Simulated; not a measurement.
Band structure of a sheet of W2C (3 atoms in the cell).

```
W2C
1.0
    3.12568     0.00000     0.00000
   -1.56284     2.70691     0.00000
    0.00000     0.00000    16.54135
C W
1 2
Direct
  0.00303   0.99564   0.50009
  0.32789   0.67911   0.57778
  0.66907   0.32524   0.42213
```

Method of the run: PBE (plane waves, PAW).

Settings: kpoints.mp_grid.grid = 6 6 1; hamiltonian.xc = pbe; hamiltonian.pseudopotentials = {kind: paw} (the program's default PAW files); scf.occupations.method = fermi_dirac; scf.occupations.width = 0.1 eV; kpoints.band_path.path = [[0.0, 0.0, 0.0], [0.5, 0.0, 0.0], [0.33333333, 0.33333333, 0.0], [0.0, 0.0, 0.0]]; kpoints.band_path.npoints = 8.

The starting cell was generated: these elements placed on a structure prototype, without a prior relaxation; it need not be a known phase or ordering of this composition. Its atoms were displaced at random. Spin-orbit coupling is off. Spin polarisation is off.

Levels in eV from the Fermi level, bands 13 to 19:
| point | 13 | 14 | 15 | 16 | 17 | 18 | 19 |
|---|---|---|---|---|---|---|---|
| Γ | -2.58 | -1.07 | -0.92 | -0.90 | -0.85 | 0.34 | 0.50 |
| M | -3.68 | -0.45 | -0.43 | 0.86 | 0.93 | 1.34 | 2.08 |
| K | -1.52 | -1.49 | -1.41 | -0.46 | 1.18 | 1.26 | 2.04 |

Bands cross the Fermi level along this path, so the cell is metallic at this level.

Keys are those of the program.
